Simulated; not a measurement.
Base system: HgSe in the zinc blende structure (space group F-43m, No. 216; a = 6.063 Å). Axes: x, y, z lie along the cube axes.

Level of theory: LDA, no SOC.

Strains are applied to the cell and any free atomic positions relax; under biaxial strain the out-of-plane vector relaxes too.

One change was made to it. Results:

```csv
quantity,base,after
"pressure (mean of the normal stresses, compression positive)",0.0 GPa,0.3 GPa
shortest interatomic distance,4.961 bohr,4.954 bohr
band gap,zero,zero
energy relative to the base (free energy F),0 meV/atom,+0.3 meV/atom
```

### Question
Which of these changes matches the shifts?
A) biaxial strain −2.50 %, plane normal [111], relaxed out of plane
B) biaxial strain −2.08 %, plane normal [111], relaxed out of plane
C) biaxial strain −0.42 %, plane normal [111], relaxed out of plane

### Answer
C, biaxial strain −0.42 %, plane normal [111], relaxed out of plane. For comparison, the energy relative to the base in the other runs: biaxial strain −2.08 %, plane normal [111], relaxed out of plane gives +6.8 meV/atom; biaxial strain −2.50 %, plane normal [111], relaxed out of plane gives +9.7 meV/atom.

The mesh was chosen for an insulator and is coarse for the gapless case. Spin-orbit coupling, missing from the scalar runs, can matter with Hg. Whether these cells are dynamically stable was not tested. The final runs are not spin-polarised. HgSe is known as a semimetal with inverted bands, so the zero gap of the base is not in itself an error of the functional.
